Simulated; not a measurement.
## Polytypes of MgTe

Each stacking of close-packed layers was relaxed in full (another structure type may lie lower); h and c name layers with hexagonal and cubic neighbours, and n counts the layers along c. The k-point meshes leave errors of the order of half a meV per atom in these differences.

Values marked by level come from PBE (plane waves to 420 eV, PAW); HSE06 (plane waves to 420 eV, PAW). Geometries and values that name no level are of the first. No spin–orbit coupling; with elements this heavy it can move edges by tenths of an eV. HSE06 ran on meshes of its own (6×6×1, 6×6×2); its edges and gaps are taken over the mesh and over extra points off it, mostly where PBE has its edges.

```tsv
polytype (h, c layers)	hexagonality (%)	space group	a (Å)	c/(n a)	E − E(3C), PBE (meV/atom)	PBE gap (eV)	HSE06 gap (eV)
8H (hcccccch)	25	P3m1	4.604	0.8159	-0.3	–	–
6H (hcchcc)	33	P6_3mc	4.604	0.8157	-0.4	2.34	3.19
15R (hcchc)	40	R3m	4.605	0.8154	-0.4	–	–
4H (hchc)	50	P6_3mc	4.605	0.8152	-0.6	2.35	3.19
8H (hcchhhcc)	50	P3m1	4.605	0.8152	-0.5	–	–
6H (hchhhc)	67	P3m1	4.606	0.8147	-0.7	2.36	3.20
8H (hchhhchh)	75	P6_3mc	4.607	0.8145	-0.8	–	–
```
